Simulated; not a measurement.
Consider a 48-atom cell of (Hf,Zr)O2 started in the tetragonal zirconia type structure, site fractions Hf 0.500, Zr 0.500, short-range order -0.33 among the nearest mixed sites of the first mixed sublattice (0 is random, a negative value favours unlike neighbours), space group P2 at the end. Its start:

```xyz
48
Lattice="7.2414 0.0004 0.0008 0.0004 7.2410 -0.0001 0.0012 -0.0001 10.5268" Properties=species:S:1:pos:R:3 pbc="T T T"
Zr     1.8006     1.8024     2.6408
Hf     1.8064     1.7905     7.9072
Hf     1.7924     5.4286     2.6444
Zr     1.8060     5.4116     7.9044
Hf     5.4145     1.8094     2.6459
Zr     5.4233     1.7895     7.9037
Zr     5.4193     5.4246     2.6406
Hf     5.4298     5.4100     7.9085
Zr    -0.0083    -0.0062     0.0123
Zr    -0.0111    -0.0195     5.2693
Hf    -0.0122     3.6174     0.0076
Hf    -0.0121     3.6036     5.2770
Hf     3.6064    -0.0022     0.0081
Hf     3.6074    -0.0181     5.2772
Zr     3.6125     3.6144     0.0121
Zr     3.6094     3.6002     5.2711
O      1.7825    -0.0555     1.6064
O      1.7503     0.0286     6.8745
O      1.8822     3.6585     1.6228
O      1.8428     3.5539     6.8804
O      5.5015     0.0389     1.6216
O      5.4642    -0.0677     6.8804
O      5.4033     3.5656     1.6066
O      5.3727     3.6485     6.8759
O      1.8455     0.0264     4.2410
O      1.8475    -0.0751     9.5059
O      1.7528     3.5314     4.2509
O      1.7634     3.6616     9.5139
O      5.3726    -0.0888     4.2508
O      5.3840     0.0395     9.5141
O      5.4666     3.6438     4.2409
O      5.4690     3.5435     9.5073
O      0.0857     1.8480     1.0277
O     -0.0781     1.8315     6.2933
O     -0.0356     5.3780     1.0443
O      0.0481     5.3687     6.3041
O      3.5823     1.7570     1.0443
O      3.6677     1.7474     6.3053
O      3.7045     5.4689     1.0280
O      3.5428     5.4517     6.2957
O     -0.0519     1.7267     3.6609
O      0.0369     1.7417     8.9261
O      0.0344     5.4531     3.6756
O     -0.0498     5.4549     8.9390
O      3.6559     1.8321     3.6777
O      3.5687     1.8344     8.9385
O      3.5677     5.3505     3.6624
O      3.6597     5.3600     8.9265
```

Computed with PBE (plane waves to 420 eV, PAW). Spin–orbit coupling is left out; PBE gaps are too small against experiment. Its k-point mesh 3×3×2, Fermi–Dirac width 0.01 eV.

Task: Predict the alloy's volume, bond lengths and gap.

Result: 
| Item | Value |
|---|---|
| volume per atom | 11.47 Å³ |
| O–Zr bonds (within 1.22 times the sum of covalent radii) | 2.253 Å on average, from 2.075 to 2.439 (64) |
| Hf–O bonds (within 1.22 times the sum of covalent radii) | 2.246 Å on average, from 2.068 to 2.431 (64) |
| structure type after relaxation | still tetragonal zirconia type, slightly distorted: each cation keeps eight oxygen neighbours, four near and four farther |
| PBE gap over the mesh and listed points off it | 4.29 eV |
